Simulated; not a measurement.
Al (fcc), cell Al32, with the crystal as the starting point, held near 4 GPa [in the run: it stayed crystalline; mean temperature 292 K (target 300 K)]; MD at a mean temperature of 292 K and a mean pressure of 3.9 GPa, 3.1 ps sampled (in preparation the cell's shape was held), k-points: 2x2x2 mesh shifted by half a step, no spin polarisation or spin-orbit coupling.

Prepared at the same level. On the run's last frame a denser k-mesh moved the forces by 0.062 eV/Å rms, the static pressure by -0.58 GPa and the free energy by -63 meV/atom, which is about how far such values are converged. Warnings of the run: stress scf threshold loose, symmetry auto disabled.

**Question.** Give the Al-Al-Al angle; coordination of Al (bonds up to Al-Al 3.42 Å); first peak of g(r) at the level r2SCAN.

**Answer.** 
The Al-Al-Al angle is mean 98°, spread 35°, most frequent near 58°, the coordination of Al (bonds up to Al-Al 3.42 Å) is 12.00 (12-fold 100 %) and the first peak of g(r) comes out as 2.80 Å, height 7.5.
